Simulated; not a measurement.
Related cells compared by their P–P–P angle.

Cell A: a sheet of composition P2, 2 atoms, hexagonal cell of 3.88 Å (13.0 Å²), symmetry P6/mmm, 0.0 Å thick under 16 Å of vacuum, in-plane vectors relaxed; planes from bottom to top: P2, all atoms in one plane, held flat by symmetry; a model cell; spin state with PBE: run without spin, k-point mesh 12×12×1.
```yaml
crystal:
  lattice:
    - [3.88164, 0.00000, 0.00000]
    - [-1.94082, 3.36160, 0.00000]
    - [0.00000, 0.00000, 16.00000]
  atoms:
    - { symbol: P, position: [0.33333, 0.66667, 0.50000] }
    - { symbol: P, position: [0.66667, 0.33333, 0.50000] }
```

Cell B: a sheet of composition P2, 2 atoms, hexagonal cell of 3.28 Å (9.3 Å²), symmetry P-3m1, 1.2 Å thick under 16 Å of vacuum, in-plane vectors relaxed; planes from bottom to top: P × 2; a model cell; spin state with PBE: run without spin, k-point mesh 12×12×1.
```
CELL_PARAMETERS angstrom
      3.27953     0.00000     0.00000
     -1.63976     2.84015     0.00000
      0.00000     0.00000    17.24000
ATOMIC_POSITIONS crystal
  P  0.33333 0.66667 0.53603
  P  0.66667 0.33333 0.46397
```

Plane-wave PAW calculations with the program, its PAW set soft_1. Each column's cells are at rest at that level. No structure search was made; lower ones may exist. The meshes named are those of the closing points. Atoms count as bonded under 1.18 times the sum of their covalent radii (1.35 for H and a metal); two metal atoms count in their first shell alone, and not where both have two or more other neighbours. Mean, with the range where angles differ.

Values (°):

| cell | PBE | r2SCAN (own geometry) |
|---|---|---|
| A | 120.0 | 120.0 |
| B | 92.8 | 93.2 |

With PBE the value of A exceeds that of B by 27.2°. With r2SCAN (own geometry) the value of A exceeds that of B by 26.8°. The angle of A is fixed by its symmetry at either level; the buckled sheet B is lower in energy.
